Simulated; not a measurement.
Results of dielectric-dependent PBEsol hybrid (PAW) for BeCdS2 (model structure, started from the ScAlN2 type, P3m1, No. 156, 4 atoms in the cell).

Settings: plane-wave cutoff 460 eV, 9×9×4 k mesh (along the axes of the cell as run), Fermi–Dirac smearing 0.01 eV, exact-exchange fraction 0.169 as found, scalar-relativistic PAW data made under PBE.

Cell (relaxed with PBEsol):

BeCdS$_{2}$ is taken in the trigonal space group P3m1 (No. 156), Pearson symbol hP4. Lattice parameters: a = b = 3.718 Å, c = 6.355 Å, α = β = 90.00°, γ = 120.00°. Cd on 1b has 4 S at 2.460–2.472 Å (tetrahedral). S1 on 1b is surrounded by 3 Be at 2.235 Å and 1 Cd at 2.472 Å (tetrahedral). Be on 1c sees 1 S at 2.060 Å and 3 S at 2.235 Å (tetrahedral). S2 on 1c sees 1 Be at 2.060 Å and 3 Cd at 2.460 Å (tetrahedral). (Neighbours: up to the widest gap in distance over summed covalent radii, below 1.35, at either atom; cation-cation and far metal-metal contacts left out.)

**Question.** What does this level give for the band gap?

**Answer.** 
- band gap: 2.98 eV (on the SCF k mesh)

Note: the relaxation could raise the start's symmetry but not lower it, so the cell can be a saddle point; cell and atoms aren't relaxed at this level (largest force component 0.06 eV/Å, pressure -0.3 GPa).

Spin–orbit coupling is not included.

It cost about 3 core-minutes (a rough figure) of CPU time.

A model structure was made by putting elements into a prototype or built by hand; it is no filed structure, need not be a known phase, and can be a saddle point held by its symmetry.
